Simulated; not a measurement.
# Response to strain and stress in CrAs

Start from CrAs in the NiAs type structure (space group P6_3/mmc, No. 194; a = 3.575 Å, c = 5.520 Å; ferromagnetic; relaxed with 0.1 eV smearing). Axes: x lies along a and z along c of the hexagonal cell.

Atoms relax in every strained cell; under biaxial strain the out-of-plane vector relaxes, under stress the whole cell.

Level of theory: DFT with PBEsol, PAW potentials and a 420 eV plane-wave cutoff, without spin-orbit coupling.

Notes on the quantities. energy relative to the base: free energy F.

| change | volume per atom | largest site moment | energy relative to the base |
|---|---|---|---|
| base | 15.28 Å³ | 2.1 μB | 0 meV/atom |
| biaxial strain −0.86 %, plane normal [001] | ? | 2.1 μB | – |
| uniaxial strain ε_xx = −2.57 % | 14.88 Å³ | 2.0 μB | +5.3 meV/atom |
| uniaxial strain ε_yy = −0.78 % | 15.16 Å³ | 2.1 μB | ? |
| uniaxial strain ε_zz = −5.77 % | 14.39 Å³ | ? | +38 meV/atom |
| tensor shear ε_xy = −3.88 % | 15.25 Å³ | 2.1 μB | ? |

What belongs in the blanks?


- biaxial strain −0.86 %, plane normal [001], volume per atom: 15.11 Å³
- uniaxial strain ε_yy = −0.78 %, energy relative to the base: +0.5 meV/atom
- uniaxial strain ε_zz = −5.77 %, largest site moment: 1.9 μB
- tensor shear ε_xy = −3.88 %, energy relative to the base: +13 meV/atom

The magnetic state is the one reached from the starting moments; lower states were not searched for. No symmetry-breaking start was tried, so stability is untested. The cell may lie outside the range where this phase exists.
